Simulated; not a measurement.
The parent structure is GaSb in the zinc blende structure (space group F-43m, No. 216; a = 6.2135 Å).

The other end (x = 1) is GaP in the zinc blende structure (space group F-43m, No. 216): 20.87 Å³/atom, gap 1.58 eV.

Method: PBE, no spin-orbit coupling.

P replaces a fraction x of Sb; each row is one arrangement (x, atoms in the cell, starting space group or random), fully relaxed.

One change was made to it. Results:

| quantity | base | after |
|---|---|---|
| mixing energy (to 0.01 eV only: unlike meshes or grids) | – | +0.07 eV/atom |
| volume per atom | 29.99 Å³ | 26.87 Å³ |
| mean first-shell distances | – | Sb–Ga 2.644 Å (end compound 2.691 Å), P–Ga 2.501 Å (end compound 2.384 Å) |

Question: Which change produced these results?
(A) x(P) = 0.333, 6 atoms, P3m1
(B) x(P) = 0.5, 4 atoms, R3m
(C) x(P) = 0.25, 8 atoms, Amm2

Answer: A, x(P) = 0.333, 6 atoms, P3m1. For comparison, the mean first-shell distances in the other runs: x(P) = 0.25, 8 atoms, Amm2 gives Sb–Ga 2.661 Å (end compound 2.691 Å), P–Ga 2.492 Å (end compound 2.384 Å); x(P) = 0.5, 4 atoms, R3m gives Sb–Ga 2.623 Å (end compound 2.691 Å), P–Ga 2.468 Å (end compound 2.384 Å).

Each cell is one ordered arrangement of few atoms, which overstates ordering effects compared with a random alloy. With Sb present, leaving out spin-orbit coupling can change the band edges. Stability against distortions was not tested. All final runs are without spin polarisation. A zero or small gap of Ga3Sb2P, GaSb, Ga4Sb3P and Ga2SbP can be the functional's error rather than a property of the material.
